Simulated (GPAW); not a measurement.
## Short convergence ladders for MgB2 (P6mm, 3 atoms in the cell)

```xyz
3
Lattice="1.5527 -2.6894 0.0000 1.5527 2.6894 0.0000 0.0000 0.0000 3.5376" Properties=species:S:1:pos:R:3 pbc="T T T"
Mg     0.0000     0.0000     0.0500
B      1.5527     0.8965     1.7688
B      1.5527    -0.8965     1.7688
```

Base method: PBEsol, GPAW PAW datasets PBEsol (made by gpaw-setup) (plane waves; GPAW).

Base settings: mode = pw; ecut = 950 eV; xc = PBEsol; kpts = 6 6 4; mesh shift (steps) = 0 0 0; occupations.name = fermi-dirac; occupations.width = 0.1 eV; nbands = -9; convergence.density = 1e-05 e/electron; symmetry.symmorphic = false.

The count of work is k-points × plane waves × bands × iterations; it is no time. 

**Shifted k-point meshes**

In this ladder: kpts_shift = 0.5 0.5 0.5.

Only quantities that move along the ladder and can be compared are tabulated.

| kpts | free energy less the last step's (meV/atom) | largest difference of a force vector from the last step's (eV/Å) | count of work / last |
|---|---|---|---|
| 2 2 2 | -264.89 | 0.045 | 0.0027 |
| 3 3 3 | -20.42 | 0.015 | 0.020 |
| 5 5 4 | 0.92 | 0.010 | 0.032 |
| 7 7 5 | 5.72 | 0.004 | 0.090 |
| 9 9 7 | -0.72 | 0.001 | 0.18 |
| 17 17 13 | 0.00 | 0.000 | 1.0 |

Coarsest kpts that holds the forces within 0.02 eV/Å of the last step, with all finer ones: 3 3 3, at 0.020 of the last step's count of work; the step before is off by 0.045 eV/Å.

Coarsest kpts that holds the free energy within 5 meV/atom of the last step, with all finer ones: 9 9 7, at 0.18 of the last step's count of work; the step before is off by 5.7 meV/atom.

**The width of Fermi-Dirac smearing**

In this ladder: kpts = 10 10 7.

Narrow widths need finer meshes than wide ones, so the last steps can hold mesh noise.

Only quantities that move along the ladder and can be compared are tabulated; pressure and forces are left out, as mesh noise rules them at narrow widths.

| occupations.width | free energy less the last step's (meV/atom) | energy extrapolated to zero width less the last step's (meV/atom) |
|---|---|---|
| 1 eV | -338.42 | -2.93 |
| 0.5 eV | -86.88 | -7.48 |
| 0.3 eV | -31.62 | -4.14 |
| 0.1 eV | 0.00 | 0.00 |

Widest occupations.width that holds the energy extrapolated to zero width within 2 meV/atom: not settled: the last two steps still differ by 4.1 meV/atom, over half the tolerance, so the ladder does not show it.

Widest occupations.width that holds the free energy within 5 meV/atom: not settled: the last two steps still differ by 32 meV/atom, over half the tolerance, so the ladder does not show it.

The extrapolation to zero width removes most of the smearing's effect on the energy.

**The mesh under tetrahedron occupations**

In this ladder: occupations.name = improved-tetrahedron-method; occupations.width = default.

Only quantities that move along the ladder and can be compared are tabulated.

| kpts | free energy less the last step's (meV/atom) | largest difference of a force vector from the last step's (eV/Å) | count of work / last |
|---|---|---|---|
| 5 5 4 | 1.81 | 0.018 | 0.028 |
| 6 6 5 | -4.58 | 0.010 | 0.039 |
| 8 8 6 | -1.62 | 0.006 | 0.085 |
| 12 12 9 | -0.02 | 0.002 | 0.18 |
| 18 18 14 | 0.14 | 0.001 | 0.55 |
| 23 23 17 | 0.00 | 0.000 | 1.0 |

Coarsest kpts that holds the free energy within 2 meV/atom of the last step, with all finer ones: 8 8 6, at 0.085 of the last step's count of work; the step before is off by 4.6 meV/atom.

Coarsest kpts that holds the forces within 0.005 eV/Å of the last step, with all finer ones: 12 12 9, at 0.18 of the last step's count of work; the step before is off by 0.006 eV/Å.

On the base run: the starting cell has typed, rounded lattice constants, without a prior relaxation at this level. Its lattice was rescaled by up to half a per cent. One atom was moved a little off its site on purpose. Without a gap this mesh is coarse (it stands for a supercell whose shortest vector is 14 Å).

Left out of this page: 2 runs of the series outside the window shown, repeating another row's setting, or not comparable.
